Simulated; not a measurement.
The reference is HgSe in the zinc blende structure (space group F-43m, No. 216; a = 6.183 Å). Axes: x, y, z lie along the cube axes.

Level of theory: r2SCAN, PAW, cutoff 500 eV, no SOC.

For the base:

```
Item                Value
---------------  --------
Pressure          0.0 GPa
Volume per atom  29.55 Å³
Band gap             zero
```

Now apply this change: compressive biaxial strain of 0.24 % in the plane normal to [111], as in epitaxy on a mismatched substrate; the out-of-plane cell vector and the atoms relax.

Q: Predict the new pressure.

A: The pressure (mean of the normal stresses, compression positive) stays essentially unchanged (0.0 GPa against 0.1 GPa).

Q: Predict the new volume per atom.

A: The volume per atom shrinks by 0.08 Å³, from 29.55 Å³ to 29.47 Å³.

Q: Predict the new energy relative to the base.

A: The energy hardly moves.

Q: Estimate the effect on the band gap.

A: The band gap remains zero.

A case with no gap was solved on a k-mesh chosen for an insulator, which is coarse for it. With Hg present, leaving out spin-orbit coupling can change the band edges. Stability against distortions was not tested. The final runs are not spin-polarised. A zero or small gap of HgSe can be the functional's error rather than a property of the material.
